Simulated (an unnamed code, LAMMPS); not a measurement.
Ge well of 9 atomic layers along [001] in random Si0.3Ge0.7, interfaces one step of a layer

Cell 17.02 × 17.02 × 51.44 Å, Si140Ge508, 648 atoms. Prepared with Tersoff's 1989 multicomponent potential (SiCGe.tersoff) in LAMMPS: minimisation of the atomic positions in this fixed cell, which leaves the potential under 3.1 GPa of tension.

The atoms were relaxed on in the same fixed cell with PBE, support functions at accuracy medium on the grid of 370 eV (unnamed code). Basis: localised support functions (accuracy medium) on a full density matrix. k-points: zone centre alone; occupations: Fermi-Dirac, 0.010 eV; spin polarisation not allowed. No spin-orbit coupling.

What does DFT change in the classical structure?

The energy falls by 0.5 meV an atom over 3 steps; atoms move by 0.025 Å root mean square, 0.06 Å at most.
| quantity | classical minimum | after DFT steps |
|---|---|---|
| 4-fold atoms (%) | 100.0 | 100.0 |
| spread of bond angles (°) | 0.8 | 1.1 |
